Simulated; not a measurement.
**The (100) surface of monoclinic ZrO2 in its 1x1 cell (cut with top plane 2 O, bottom plane 2 O), outermost plane spacing 1.08 Å in the ideal cut**

Computed with HSE06, at the PBE geometry (plane waves to 420 eV, PAW).

Model: 36-atom slab, O24Zr12, 14.7 Å thick at the start, 3x3x1 mesh, Fermi-Dirac 0.025 eV, dipole correction, single point; on the structure that PBE left under its start's symmetry; no spin, no spin-orbit, no U.

```json
{
 "surface energy (mean of both faces)": "1.60 J/m²",
 "ionisation potential (bulk valence edge below the top vacuum level)": "8.55 eV",
 "electron affinity (the ionisation potential less the bulk band gap)": "3.35 eV",
 "cost": "around 60 core-minutes (rough)"
}
```
